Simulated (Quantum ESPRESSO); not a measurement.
Worked example: zone-centre phonon calculation of Lu₂AlCo₃ (R-3m, 6 atoms in the cell) in Quantum ESPRESSO.

Method: LDA (PZ), PSlibrary PAW (LDA) pseudopotentials (plane waves; Quantum ESPRESSO 7.5).

```
CELL_PARAMETERS angstrom
      2.59108     1.49596     3.78806
     -2.59108     1.49596     3.78806
      0.00000    -2.99193     3.78806
ATOMIC_POSITIONS crystal
  Lu 0.37115 0.37115 0.37115
  Lu 0.62885 0.62885 0.62885
  Al 0.00000 0.00000 0.00000
  Co 0.50000 0.00000 0.00000
  Co 0.00000 0.50000 0.00000
  Co 0.00000 0.00000 0.50000
```

Reference input (self-consistent single point, DFT, LDA (PZ), plane waves, PSlibrary PAW (LDA) pseudopotentials): ecutwfc = 55 Ry; ecutrho = 440 Ry; occupations = smearing; smearing = fermi-dirac; degauss = 0.0073499 Ry; K_POINTS = automatic 4 4 4 0 0 0; conv_thr = 1e-10 Ry; mixing_beta = 0.7. This run's input differs from it in these lines:

```diff
@@ -12,4 +12,4 @@
  ntyp = 3
- ecutwfc = 55
- ecutrho = 440
+ ecutwfc = 28
+ ecutrho = 224
  occupations = 'smearing'
```

Step 2 (ph.x):

```fortran
phonons at the zone centre
&inputph
 prefix = 'pwscf'
 outdir = './out'
 tr2_ph = 1.0d-14
 fildyn = 'dyn.G'
/
0.0 0.0 0.0
```

Step 3 (dynmat.x):

```fortran
&input
 fildyn = 'dyn.G'
 asr = 'crystal'
/
```

The program printed (abridged):

Output of step 1:

```
     Self-consistent Calculation

     iteration #  1     ecut=    28.00 Ry     beta= 0.70

     total energy              =   -1808.17565814 Ry
     estimated scf accuracy    <       1.61748747 Ry

     iteration #  2     ecut=    28.00 Ry     beta= 0.70

     total energy              =   -1804.70912988 Ry
     estimated scf accuracy    <      72.75197911 Ry

     iteration #  3     ecut=    28.00 Ry     beta= 0.70

     total energy              =   -1809.38200345 Ry
     estimated scf accuracy    <       0.22817949 Ry

   [... 14 blocks of this kind left out ...]

     iteration # 18     ecut=    28.00 Ry     beta= 0.70

     total energy              =   -1809.44258818 Ry
     estimated scf accuracy    <          1.0E-10 Ry

     iteration # 19     ecut=    28.00 Ry     beta= 0.70
     End of self-consistent calculation

     the Fermi energy is    12.9460 ev

!    total energy              =   -1809.44258818 Ry
     estimated scf accuracy    <          3.6E-13 Ry
     smearing contrib. (-TS)   =      -0.01281887 Ry
     internal energy E=F+TS    =   -1809.42976931 Ry

     convergence has been achieved in  19 iterations

     Forces acting on atoms (cartesian axes, Ry/au):

     atom    1 type  1   force =     0.00000000   -0.00000000    0.00133839
     atom    2 type  1   force =     0.00000000    0.00000000   -0.00133839
     atom    3 type  2   force =     0.00000000    0.00000000    0.00000000
     atom    4 type  3   force =    -0.00000000    0.00000000    0.00000000
     atom    5 type  3   force =     0.00000000    0.00000000    0.00000000
     atom    6 type  3   force =     0.00000000    0.00000000    0.00000000

     Total force =     0.001893     Total SCF correction =     0.000000

          total   stress  (Ry/bohr**3)                   (kbar)     P=     -266.92
  -0.00180925  -0.00000000   0.00000000         -266.15       -0.00        0.00
  -0.00000000  -0.00180925  -0.00000000           -0.00     -266.15       -0.00
   0.00000000   0.00000000  -0.00182501            0.00        0.00     -268.47

   JOB DONE.
```

Output of step 2:

```
     Reading xml data from directory:

     ./out/pwscf.save/
     file Lu.pz-spdn-kjpaw_psl.1.0.0.UPF: wavefunction(s)  5S 5P 5D renormalized
     file Al.pz-n-kjpaw_psl.1.0.0.UPF: wavefunction(s)  3S 3P renormalized
     file Co.pz-n-kjpaw_psl.1.0.0.UPF: wavefunction(s)  4S 3D renormalized

     G-vector sticks info
     --------------------
     sticks:   dense  smooth     PW     G-vecs:    dense   smooth      PW
     Sum        1347     673    211                33713    11929    2065

     Reading collected, re-writing distributed wavefunctions in ./out/

     Number and degeneracy of irreps per q-point
       N         xq(1)         xq(2)         xq(3)   N irreps
       1   0.000000000   0.000000000   0.000000000      12
        1   2   1   1   1   1   1   2   2   2   2   2
   [... lines left out ...]
     Representation     4      1 modes -  To be done

     Representation     5      1 modes -  To be done

     Representation     6      1 modes -  To be done

     Representation     7      1 modes -  To be done

     Representation     8      2 modes -  To be done

     Representation     9      2 modes -  To be done

     Representation    10      2 modes -  To be done

     Representation    11      2 modes -  To be done

     Representation    12      2 modes -  To be done

     Alpha used in Ewald sum =   2.0000
     Representation #   1 mode #   1

     Self-consistent Calculation

      iter #   1   av.it.:  10.6
      thresh= 1.000E-02 alpha_mix =  0.700 |ddv_scf|^2 =  7.698E-06

      iter #   2   av.it.:  21.3
      thresh= 2.775E-04 alpha_mix =  0.700 |ddv_scf|^2 =  2.776E-05

   [... 7 blocks of this kind left out ...]

      iter #  10   av.it.:  20.5
      thresh= 2.088E-08 alpha_mix =  0.700 |ddv_scf|^2 =  4.577E-15
     End of self-consistent calculation

     Convergence has been achieved

     Representation #   2 modes #   2   3

     Self-consistent Calculation

      iter #   1   av.it.:  11.3
      thresh= 1.000E-02 alpha_mix =  0.700 |ddv_scf|^2 =  3.731E-06

      iter #   2   av.it.:  25.7
      thresh= 1.931E-04 alpha_mix =  0.700 |ddv_scf|^2 =  2.490E-04

   [... 7 blocks of this kind left out ...]

      iter #  10   av.it.:  21.6
      thresh= 1.139E-08 alpha_mix =  0.700 |ddv_scf|^2 =  7.823E-16

     End of self-consistent calculation

     Convergence has been achieved

   [... 9 blocks of this kind left out ...]

     Representation #  12 modes #  17  18

     Self-consistent Calculation

      iter #   1   av.it.:  11.1
      thresh= 1.000E-02 alpha_mix =  0.700 |ddv_scf|^2 =  1.764E-06

      iter #   2   av.it.:  23.1
   [... lines left out ...]
     freq (   7-   8) =        118.2  [cm-1]   --> E_u  L_3'       I
     freq (   9-   9) =        122.9  [cm-1]   --> A_1g L_1        R
     freq (  10-  10) =        127.9  [cm-1]   --> A_2u L_2'       I
     freq (  11-  12) =        130.6  [cm-1]   --> E_g  L_3        R
     freq (  13-  13) =        139.0  [cm-1]   --> A_1u L_1'
     freq (  14-  15) =        185.3  [cm-1]   --> E_u  L_3'       I
     freq (  16-  17) =        315.3  [cm-1]   --> E_u  L_3'       I
     freq (  18-  18) =        398.0  [cm-1]   --> A_2u L_2'       I
   JOB DONE.
```

Output of step 3:

```
     diagonalizing the dynamical matrix ...

 q =      0.00000000     0.00000000     0.00000000
 **************************************************************************
     freq (    1) =      -1.605263 [THz] =     -53.545826 [cm-1]
 (  0.000000   0.000000    -0.000000   0.000000    -0.124493   0.000000   )
 (  0.000000   0.000000    -0.000000   0.000000    -0.124493   0.000000   )
 ( -0.000000   0.000000    -0.000000   0.000000     0.625442   0.000000   )
 (  0.356883   0.000000     0.206047   0.000000     0.150955   0.000000   )
 ( -0.356883   0.000000     0.206047   0.000000     0.150955   0.000000   )
 (  0.000000   0.000000    -0.412094   0.000000     0.150955   0.000000   )
     freq (    2) =      -0.000000 [THz] =      -0.000002 [cm-1]
   [... lines left out ...]
 (  0.000000   0.000000     0.000000   0.000000    -0.000473   0.000000   )
 (  0.000000   0.000000    -0.000000   0.000000    -0.927391   0.000000   )
 (  0.140584   0.000000     0.081166   0.000000     0.142466   0.000000   )
 ( -0.140584   0.000000     0.081166   0.000000     0.142466   0.000000   )
 ( -0.000000   0.000000    -0.162333   0.000000     0.142466   0.000000   )
 **************************************************************************
```

The run converged in 19 iterations. 

Summary of the result:
| Property | Result |
|---|---|
| Free energy E − TS | -24618.7206 eV |
| Fermi level (on the code's own zero) | 12.95 eV |
| Pressure | -26.69 GPa |
| Largest force (vector length) | 0.034 eV/Å |
| Zone-centre frequencies (cm⁻¹; negative means imaginary) | -54, 0, 0, 0, 105, 105, 118, 118, 123, 128, 131, 131, 139, 185, 185, 315, 315, 398 |

The starting cell comes from a database of computed structures (which also holds hypothetical and non-ambient phases and stackings), without a prior relaxation at this level. Its lattice was rescaled by up to half a per cent. Spin polarisation is off, so magnetic states were not tried. The cutoff of 28 Ry is too low for this cell: at the reference input's 55 Ry the pressure is -6.25 GPa, so most of the -26.69 GPa comes from the small basis. The frequencies, the imaginary one included, belong to this low cutoff and should not be taken as converged.
